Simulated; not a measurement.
Data:

Host crystal: wurtzite ZnO, with a band gap (PBE, scalar-relativistic without spin-orbit coupling).

End structure of CH4 on the 1x1 (10-10) surface of wurtzite ZnO (cut with top plane O + Zn), one in a 2x1 cell, started at the site 'hollow O-O-Zn-Zn-Zn':

```yaml
crystal:
  lattice:
    - [6.55898, 0.00000, 0.00000]
    - [0.00000, 5.29379, 0.00000]
    - [0.00000, 0.00000, 28.50000]
  atoms:
    - { symbol: O, position: [0.25000, 0.37743, 0.33452] }
    - { symbol: O, position: [0.75000, 0.37743, 0.33452] }
    - { symbol: Zn, position: [0.25000, 0.03125, 0.34633] }
    - { symbol: Zn, position: [0.75000, 0.03125, 0.34633] }
    - { symbol: O, position: [0.00000, 0.87215, 0.36753] }
    - { symbol: O, position: [0.50000, 0.87215, 0.36753] }
    - { symbol: Zn, position: [0.00000, 0.49479, 0.36289] }
    - { symbol: Zn, position: [0.50000, 0.49479, 0.36289] }
    - { symbol: O, position: [0.00000, 0.37176, 0.43285] }
    - { symbol: O, position: [0.50000, 0.37176, 0.43285] }
    - { symbol: Zn, position: [0.00000, 0.99599, 0.43628] }
    - { symbol: Zn, position: [0.50000, 0.99599, 0.43628] }
    - { symbol: O, position: [0.25000, 0.87015, 0.46746] }
    - { symbol: O, position: [0.75000, 0.87015, 0.46746] }
    - { symbol: Zn, position: [0.25000, 0.49048, 0.46515] }
    - { symbol: Zn, position: [0.75000, 0.49048, 0.46515] }
    - { symbol: O, position: [0.25090, 0.36984, 0.53182] }
    - { symbol: O, position: [0.75000, 0.36946, 0.53178] }
    - { symbol: Zn, position: [0.25040, 0.99191, 0.53409] }
    - { symbol: Zn, position: [0.74999, 0.99150, 0.53415] }
    - { symbol: O, position: [0.00032, 0.87162, 0.56559] }
    - { symbol: O, position: [0.50004, 0.87156, 0.56579] }
    - { symbol: Zn, position: [0.00016, 0.49724, 0.56194] }
    - { symbol: Zn, position: [0.50078, 0.49709, 0.56236] }
    - { symbol: O, position: [0.00108, 0.37224, 0.62974] }
    - { symbol: O, position: [0.50087, 0.37242, 0.63056] }
    - { symbol: Zn, position: [0.00038, 0.99580, 0.63460] }
    - { symbol: Zn, position: [0.49990, 0.99548, 0.63490] }
    - { symbol: O, position: [0.24983, 0.87790, 0.66347] }
    - { symbol: O, position: [0.75031, 0.87771, 0.66305] }
    - { symbol: Zn, position: [0.25019, 0.53277, 0.65057] }
    - { symbol: Zn, position: [0.75166, 0.52924, 0.65208] }
    - { symbol: C, position: [0.85689, 0.34346, 0.74679] }
    - { symbol: H, position: [0.02155, 0.30790, 0.74690] }
    - { symbol: H, position: [0.82861, 0.54065, 0.73643] }
    - { symbol: H, position: [0.78400, 0.20639, 0.72310] }
    - { symbol: H, position: [0.79532, 0.31656, 0.78220] }
```

Slab: 37 atoms, 9.4 Å thick at the start under the adsorbate (thin: gaps and levels are the slab's own); k 3x4x1, smearing 0.01 eV, dipole-corrected; 16 atoms held, the rest relaxed; no symmetry held; no spin, no spin-orbit, no U. At the end no host atom lies within bonding distance. In D3-corrected PBE it is, or lies within 0.03 eV of, the lowest of the starts that converged.

A negative adsorption energy means that the adsorbate is more stable on the surface than in its reference.

Problem. What change of the step from the bottom to the top vacuum level, against the clean slab does PBE with D3(BJ) dispersion give?

Solution. -0.48 eV

Problem. Estimate the adsorption energy against CH4(g) that PBE with D3(BJ) dispersion returns for this input.

Solution. -0.27 eV
